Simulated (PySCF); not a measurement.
PySCF 2.14.0, HF/def2-svp: C[C@@H](N)[SiH2]N, 15 atoms. The geometry is a generated start, not checked to be a minimum at this level.

```
Property                                               Value
-------------------------------  ---------------------------
task                                     energy and gradient
basis                                               def2-svp
two-electron scheme              exact four-centre integrals
mf.init_guess                                minao (default)
mf.DIIS                                      CDIIS (default)
mf.diis_space                                    8 (default)
basis functions (reference run)                          124
```

```xyz
15

C     -1.7104     0.3016    -0.5848
C     -0.3088     0.5153    -0.0135
N     -0.3249     0.3517     1.4573
Si     1.0297    -0.6364    -0.7718
N      2.3854    -0.6624     0.2712
H     -2.0789    -0.7131    -0.3928
H     -1.7215     0.4584    -1.6695
H     -2.4234     1.0067    -0.1427
H      0.0093     1.5421    -0.2277
H     -0.7102    -0.5646     1.6960
H     -0.9733     1.0288     1.8617
H      0.5122    -2.0218    -0.8333
H      1.4732    -0.1487    -2.0957
H      2.0049    -0.7057     1.2182
H      2.8368     0.2479     0.2276
```

The reference run uses exact four-centre integrals. One run each, on a shared machine, so no times are given.

Settings tried, all else as in the reference:
- mol.max_memory = 200 MB, mf.direct_scf_tol = 1e-09
- mol.max_memory = 200 MB, mf.direct_scf_tol = 1e-08, mf.conv_tol = 1e-06 Hartree
- mol.max_memory = 200 MB, mf.direct_scf_tol = 1e-07, mf.conv_tol = 1e-06 Hartree

Problem. Which settings reproduce the reference to 1.0 meV/atom in energy, 10 meV/Å in forces (largest component)?

Solution. Within it: mol.max_memory = 200 MB, mf.direct_scf_tol = 1e-09; mol.max_memory = 200 MB, mf.direct_scf_tol = 1e-08, mf.conv_tol = 1e-06 Hartree; mol.max_memory = 200 MB, mf.direct_scf_tol = 1e-07, mf.conv_tol = 1e-06 Hartree. No setting lies outside.

```json
[
 {"setting": "mol.max_memory = 200 MB, mf.direct_scf_tol = 1e-09", "energy against the reference": "under 0.001 meV/atom", "difference in forces (largest component)": "0.013 meV/Å"},
 {"setting": "mol.max_memory = 200 MB, mf.direct_scf_tol = 1e-08, mf.conv_tol = 1e-06 Hartree", "energy against the reference": "under 0.001 meV/atom", "difference in forces (largest component)": "1.0 meV/Å"},
 {"setting": "mol.max_memory = 200 MB, mf.direct_scf_tol = 1e-07, mf.conv_tol = 1e-06 Hartree", "energy against the reference": "−0.016 meV/atom", "difference in forces (largest component)": "1.1 meV/Å"}
]
```

Total energies are compared; such shifts often cancel in part in energy differences. The small max_memory forces a direct SCF, where direct_scf_tol acts; the reference holds its integrals in memory. Also tried and not ranked: mol.max_memory = 200 MB, mf.direct_scf_tol = 1e-08 (ended without SCF convergence in 50 cycles); mol.max_memory = 200 MB, mf.direct_scf_tol = 1e-10 (ended without SCF convergence in 50 cycles); mol.max_memory = 200 MB, mf.direct_scf_tol = 1e-11 (same energy as a listed run); mol.max_memory = 200 MB, mf.direct_scf_tol = 1e-12 (same energy as a listed run); mol.max_memory = 200 MB (same energy as a listed run); mol.max_memory = 200 MB, mf.direct_scf_tol = 1e-06, mf.conv_tol = 1e-06 Hartree (ended without SCF convergence in 50 cycles). The tolerance is a choice made for this comparison.
